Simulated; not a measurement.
**Hypothetical rock salt ZnS: biaxial strain −3.88 %, plane normal [001], relaxed out of plane**

The parent structure is ZnS in the rock salt structure (space group Fm-3m, No. 225; a = 5.018 Å; a hypothetical phase, not in the database extracts checked; relaxed with 0.1 eV smearing). Axes: x, y, z lie along the cube axes.

Modification: biaxial strain −3.88 %, plane normal [001], relaxed out of plane (Cartesian); in-plane vectors clamped, the third vector and the atoms free.

The values are results of PBEsol, no SOC, not measurements. k-mesh 20×20×20 (Γ-centred); smearing 0.1 eV (Fermi–Dirac).

```csv
quantity,base,changed,shift
volume per atom,15.80 Å³,15.14 Å³,-0.66 Å³
space group,Fm-3m (No. 225),I4/mmm (No. 139),–
shortest interatomic distance,4.741 bohr,4.557 bohr,-0.184 bohr
energy relative to the base (free energy F),0 meV/atom,+30 meV/atom,+30 meV/atom
band gap,zero,zero,–
out-of-plane strain,–,+3.75 %,–
ratio −ε⊥/ε∥,–,0.97,–
mean in-plane stress (compression positive),–,+8.7 GPa,–
```

Cost of the whole job for the changed cell (relaxation, final SCF and bands): very roughly 80 core-seconds.

No phonon test of stability was made. The base started in Pnma and relaxed to Fm-3m at this level. All final runs are without spin polarisation. A zero or small gap of ZnS can be the functional's error rather than a property of the material.
